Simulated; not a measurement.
Base system: CdGa$_{2}$Se$_{4}$ (space group I-4, No. 82; a = 5.868 Å, c = 10.979 Å). Axes: x, y, z lie along a, b, c of the conventional cell.

Computed with PBE (plane waves to 420 eV, PAW, scalar-relativistic without spin-orbit coupling).

Now apply this change: the cell is compressed by 3.00 % along z with no lateral relaxation, atoms relaxed at fixed cell.

Task: What does the calculation give for the stress after the change?

Result: The stress (xx, yy, zz, yz, xz, xy; compression positive) amounts to (0.87, 0.87, 1.48, 0.00, 0.00, 0.00) GPa.

Task: Predict the new energy relative to the base.

Result: The energy grows by 3.7 meV/atom.

The cells carry an imposed strain or load. Stability against distortions was not tested.

The program is a quantum-chemistry and plane-wave code.
